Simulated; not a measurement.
Reference: Hf (P6_3/mmc), PBEsol, rigid bands (plane waves, PAW, scalar-relativistic); axes and stresses refer to this cell.

```
Hf
1.0
    3.15753     0.00000     0.00000
   -1.57876     2.73450     0.00000
    0.00000     0.00000     5.00535
Hf
2
Cartesian
  0.00000   1.82300   1.25134
  1.57876   0.91150   3.75401
```

- Drude plasma energy = 4.2 eV
- density of states at the Fermi level per atom = 0.69 states/eV
- root-mean-square Fermi velocity = 4.6 ×10⁵ m/s

| Change | Drude plasma energy | density of states at the Fermi level per atom | root-mean-square Fermi velocity |
|---|---|---|---|
| biaxial stress xx = yy = -1 GPa (compression positive) | 4.3 eV | 0.69 states/eV | 4.7 ×10⁵ m/s |
| biaxial stress xx = yy = -2 GPa (compression positive) | 4.3 eV | 0.69 states/eV | 4.7 ×10⁵ m/s |
| biaxial stress xx = yy = 1 GPa (compression positive) | 4.2 eV | 0.70 states/eV | ? |
| uniaxial stress zz = -2 GPa (compression positive) | 4.1 eV | 0.70 states/eV | 4.5 ×10⁵ m/s |
| uniaxial stress zz = 1 GPa (compression positive) | 4.3 eV | ? | ? |
| uniaxial stress zz = 2 GPa (compression positive) | ? | 0.68 states/eV | 4.7 ×10⁵ m/s |

Question: Complete the blanks.

Answer: 
- biaxial stress xx = yy = 1 GPa (compression positive), root-mean-square Fermi velocity: 4.6 ×10⁵ m/s
- uniaxial stress zz = 1 GPa (compression positive), density of states at the Fermi level per atom: 0.69 states/eV
- uniaxial stress zz = 1 GPa (compression positive), root-mean-square Fermi velocity: 4.7 ×10⁵ m/s
- uniaxial stress zz = 2 GPa (compression positive), Drude plasma energy: 4.3 eV

Metals at this level; values at 300 K, both spins, means over directions. As a rough test of the mesh, the Fermi surface's area from every second k point differs by up to 7 %. Spin-orbit coupling is left out unless a row names it. Stresses and pressures are the targets of the relaxation.  The structure type is held under load, also where the real crystal would transform.
